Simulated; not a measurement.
Consider the following.

```
CELL_PARAMETERS angstrom
      6.27133     0.00000     0.00000
      0.00000     6.38422     0.00000
      0.00000     0.00000     6.27133
ATOMIC_POSITIONS crystal
  Cs 0.00000 0.00000 0.00000
  Sn 0.50000 0.50000 0.50000
  I  0.00000 0.50000 0.50000
  I  0.50000 0.50000 0.00000
  I  0.50000 0.00000 0.50000
```

No spin polarisation.

Method: PBE, PAW, cutoff 420 eV, without spin-orbit coupling. Γ-centred 6×6×6 mesh, Fermi–Dirac width 0.05 eV.

Predict the gap character, band gap, pressure and space group.


- Gap character = direct at A
- Band gap = 0.45 eV
- Pressure (mean of the normal stresses, compression positive) = -0.15 GPa
- Space group = P4/mmm (No. 123)

Spin-orbit coupling, missing from the scalar runs, can matter with I. The cells carry an imposed strain or load. Whether these cells are dynamically stable was not tested. The cell was made from CsSnI3 in the cubic perovskite structure (space group Pm-3m, No. 221) by this change: uniaxial strain ε_yy = +1.80 %. Many cubic perovskites are stable only at high temperature; tilts and polar distortions were not tested.
